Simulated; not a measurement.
Start of a relaxation of a free linear chain of Ir atoms:

```yaml
crystal:
  lattice:
    - [11.00000, 0.00000, 0.00000]
    - [0.00000, 11.00000, 0.00000]
    - [0.00000, 0.00000, 4.60000]
  atoms:
    - { symbol: Ir, position: [0.50000, 0.50000, 0.00000], spin: 1.0 }
    - { symbol: Ir, position: [0.50000, 0.50000, 0.50000], spin: 1.0 }
```

Method: PBE (plane waves to 420 eV, PAW). Mesh 1×1×66. Collinear spin, started with parallel moments. Periodic along z alone, with about 11 Å of vacuum beside it. A hypothetical model. Values not marked SOC lack spin–orbit coupling. No Hubbard term is applied. Fermi–Dirac width 0.02 eV. The period is free; symmetry keeps the chain straight and evenly spaced, so pairing or a zigzag isn't tested.

### Question
What does it relax into, and how much energy is released?

### Answer
The free energy falls by 0.009 eV a period.

```yaml
crystal:
  lattice:
    - [11.00000, 0.00000, 0.00000]
    - [0.00000, 11.00000, 0.00000]
    - [0.00000, 0.00000, 4.56090]
  atoms:
    - { symbol: Ir, position: [0.50000, 0.50000, 0.00000] }
    - { symbol: Ir, position: [0.50000, 0.50000, 0.50000] }
```
